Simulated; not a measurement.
```xyz
40
Lattice="3.6736 0.0000 0.0000 0.0000 3.6736 0.0000 0.0000 0.0000 52.2329" Properties=species:S:1:pos:R:3 pbc="T T T"
Sr     0.0000     0.0000     0.0879
O      1.8368     1.8368    -0.0068
Sr     1.8368     1.8368     2.6505
O      0.0000     0.0000     2.6735
Sr     0.0000     0.0000     5.2527
O      1.8368     1.8368     5.2464
Sr     1.8368     1.8368     7.8491
O      0.0000     0.0000     7.8509
Sr     0.0000     0.0000    10.4463
O      1.8368     1.8368    10.4458
Sr     1.8368     1.8368    13.0431
O      0.0000     0.0000    13.0433
Sr     0.0000     0.0000    15.6400
O      1.8368     1.8368    15.6399
Sr     1.8368     1.8368    18.2368
O      0.0000     0.0000    18.2368
Sr     0.0000     0.0000    20.8336
O      1.8368     1.8368    20.8336
Sr     1.8368     1.8368    23.4304
O      0.0000     0.0000    23.4303
Sr     0.0000     0.0000    26.0273
O      1.8368     1.8368    26.0278
Sr     1.8368     1.8368    28.6244
O      0.0000     0.0000    28.6226
Sr     0.0000     0.0000    31.2209
O      1.8368     1.8368    31.2272
Sr     1.8368     1.8368    33.8231
O      0.0000     0.0000    33.8001
Sr     0.0000     0.0000    36.3857
O      1.8368     1.8368    36.4803
Mg     1.8368     1.8368    38.9452
S      0.0000     0.0000    39.1802
Mg     0.0000     0.0000    41.7647
S      1.8368     1.8368    41.7033
Mg     1.8368     1.8368    44.3532
S      0.0000     0.0000    44.3532
Mg     0.0000     0.0000    46.9418
S      1.8368     1.8368    47.0032
Mg     1.8368     1.8368    49.7612
S      0.0000     0.0000    49.5263
```

Method: PBE (plane waves to 420 eV, PAW). Scalar-relativistic, without spin–orbit coupling; PBE gaps are too small against experiment. Its k-point mesh 7×7×1, Fermi–Dirac width 0.01 eV.

### Question
This cell holds two materials in layers. Name them, and give its gap.

### Answer
A (001) superlattice of 15 layers of SrO and 5 of MgS (both in the rock salt type), in-plane lattice that of SrO; the cell holds Sr15O15Mg5S5.
- strain of bulk MgS held on this lattice, in plane and along the normal: -0.66 %, then +0.40 %
- PBE gap of the superlattice over the mesh and listed points off it: 2.03 eV
- band offsets: not given, since the middle of a layer isn't like its bulk (the averaged potential bends, or planes rumple or pair)
